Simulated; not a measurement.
A self-consistent single point of Ag3As (P6_3/mmc, 8 atoms in the cell) with the unnamed code.

Level of theory: LDA (PW92) with spin-orbit coupling, PAW files made with PBE (plane waves; the unnamed code).

```yaml
crystal:
  lattice:
    - [5.94004, 0.00000, 0.00000]
    - [-2.97002, 5.14423, 0.00000]
    - [0.00000, 0.00000, 4.80041]
  atoms:
    - { symbol: Ag, position: [0.33321, 0.16661, 0.75000] }
    - { symbol: Ag, position: [0.66679, 0.83339, 0.25000] }
    - { symbol: Ag, position: [0.16661, 0.33321, 0.25000] }
    - { symbol: Ag, position: [0.83339, 0.66679, 0.75000] }
    - { symbol: Ag, position: [0.83339, 0.16661, 0.75000] }
    - { symbol: Ag, position: [0.16661, 0.83339, 0.25000] }
    - { symbol: As, position: [0.66667, 0.33333, 0.25000] }
    - { symbol: As, position: [0.33333, 0.66667, 0.75000] }
```

Reference input (self-consistent single point, DFT, LDA (PW92), plane waves, PAW files made with PBE): kpoints.mp_grid.grid = 4 4 4; hamiltonian.xc = lda; hamiltonian.pseudopotentials = {kind: paw} (the program's default PAW files); scf.occupations.method = fermi_dirac; scf.occupations.width = 0.1 eV. This run's input differs from it in these lines:

Unnamed-code input:
```diff
@@ -18,3 +18,6 @@
   xc: lda
-  pseudopotentials: { paw: { folder: ./paw }, kind: paw }
+  pseudopotentials: { paw: { folder: ./paw }, kind: paw_fr }
+magnetization:
+  noncollinear: true
+  spin_orbit: true
 scf:
```

The program printed (abridged):

```
SCF iter   1: F=—  HF=-54310.755206 eV  |F-HF|=—  |Δ(HF+E_count)|=         —  Δρ=5.69e-2  dr2=5.36e0  dr2_m=0.00e0 (ungated)  ethr=3.10e-3  |M|=0.00e0 ∫|m|=0.00e0 μB  |m|>n=0.0e0 m-floor=0.0e0 τ_xc=0.0e0  β_m=0.30  ⟨swp⟩=6.1  Hψ=4649  notcnv=0  defer=138
all-band conjugate gradients solve this SCF's bands
preconditioner: auto → Kerker (q_TF=auto, 2.720 Å⁻¹)
spin=Noncollinear: Kerker preconditioning applied to the charge; magnetization (m_x, m_y, m_z) channels mix plain (no charge-response kernel on spin).
   [... lines left out ...]
SCF iter   8: F=—  HF=-54309.160412 eV  |F-HF|=—  |Δ(HF+E_count)|=   4.72e-5  Δρ=2.96e-5  dr2=1.92e-6  dr2_m=0.00e0 (ungated)  ethr=3.92e-8  |M|=0.00e0 ∫|m|=0.00e0 μB  |m|>n=0.0e0 m-floor=0.0e0 τ_xc=0.0e0  β_m=0.93  ⟨swp⟩=2.0  Hψ=1378  notcnv=0  defer=206
SCF iter   9: F=-54309.160412 eV  HF=-54309.160412 eV  |F-HF|=3.94e-8  |Δ(HF+E_count)|=   2.06e-7  Δρ=6.01e-6  dr2=7.48e-8  dr2_m=0.00e0 (ungated)  ethr=6.94e-11  |M|=0.00e0 ∫|m|=0.00e0 μB  |m|>n=0.0e0 m-floor=0.0e0 τ_xc=0.0e0  ⟨swp⟩=9.8  Hψ=5424  notcnv=0
SCF 1 converged in 9 iterations: F = -54309.160412 eV  dr2 = 7.48e-8
Magnetization: |M| = 0.0000 μB,  M = (+0.0000, +0.0000, +0.0000) μB
Absolute magnetization: 0.0000 μB (∫|m|)
  site 0: m = (+0.0000, +0.0000, +0.0000) μB, |m| = 0.0000 μB  (R = 1.22 Å)
  site 1: m = (+0.0000, +0.0000, +0.0000) μB, |m| = 0.0000 μB  (R = 1.22 Å)
  site 2: m = (+0.0000, +0.0000, +0.0000) μB, |m| = 0.0000 μB  (R = 1.22 Å)
  site 3: m = (+0.0000, +0.0000, +0.0000) μB, |m| = 0.0000 μB  (R = 1.22 Å)
  site 4: m = (+0.0000, +0.0000, +0.0000) μB, |m| = 0.0000 μB  (R = 1.22 Å)
  site 5: m = (+0.0000, +0.0000, +0.0000) μB, |m| = 0.0000 μB  (R = 1.22 Å)
  site 6: m = (+0.0000, +0.0000, +0.0000) μB, |m| = 0.0000 μB  (R = 1.22 Å)
  site 7: m = (+0.0000, +0.0000, +0.0000) μB, |m| = 0.0000 μB  (R = 1.22 Å)
Free energy (F): -54309.160412 eV
   [... lines left out ...]
Fermi energy:    14.539282 eV
   [... lines left out ...]
  atom   8  As     0.00000000    -0.00000000     0.00000000
--- Stress (GPa, compression-positive) ---
      -10.099255      -0.000000      -0.000000
       -0.000000     -10.099255      -0.000000
       -0.000000      -0.000000     -10.262727
  P = ⅓ Tr σ = -10.1537 GPa (-101.537 kbar)
  The stress holds the Pulay correction. Without it, at fixed plane waves, as pw.x and ABINIT print it: P = -10.2576 GPa
```

The run converged in 9 iterations. Against the reference run the pressure moves little (-10.08 to -10.15 GPa) and the largest force moves little (0.097 to 0.101 eV/Å).

The starting cell comes from a database of computed structures (which also holds hypothetical and non-ambient phases and stackings), without a prior relaxation at this level. With a pressure of about -10 GPa the cell is away from its equilibrium volume at this level. The unnamed code's pressure includes its estimate of the finite-basis (Pulay) stress. The run gives no clean gap (levels at the Fermi energy touch, overlap or are partly filled at this smearing), which alone does not show that the compound is a metal.

Cost on one core of a shared machine: roughly 60 s.
